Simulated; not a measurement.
# Ru vacancy + Au on the Ru site (V_Ru+Au_Ru) in hcp Ru

Calculation: PBE, PAW (plane waves to 420 eV). Set-up: 48-site cell; 4×4×4 shifted k-points; start: the Ru site; Ru 2.72 Å away; no spin–orbit coupling; energies good to tenths of an eV; the relaxation kept the symmetry of the starting site; relaxed from one start, so a lower configuration may exist; flagged in the runs: a host that isn't quite at rest in this cell.

Neighbours after relaxation, in Å: of the emptied site: Au 2.63, Ru 2.63, Ru 2.63, Ru 2.64, Ru 2.64, Ru 2.68, Ru 2.68, Ru 2.70 (the shell may go on); of the Au atom: Ru 2.69, Ru 2.69, Ru 2.71, Ru 2.71, Ru 2.73, Ru 2.74, Ru 2.74, Ru 2.74 (the shell may go on).

Formation energies E_f are those of the neutral cell. Chemical conditions: host crystal and elements as references (Δμ(Ru) = 0.00 eV, Δμ(Au) = 0.00 eV; Au taken from its element, since no compound that bounds it was computed at this level; only phases computed here count, gases as isolated molecules at 0 K). Reference phases: Au: fcc Au, Ru: hcp Ru.

The name describes the start; the neighbours show where the atoms ended.

```csv
charge,moment (μB),largest move off a lattice site (Å),"E_f, host crystal and elements as references (eV)"
0,not spin-polarised,0.09,3.55
```

Flagged in the runs: a host that isn't quite at rest in this cell.

All states together cost very roughly 70 core-minutes.
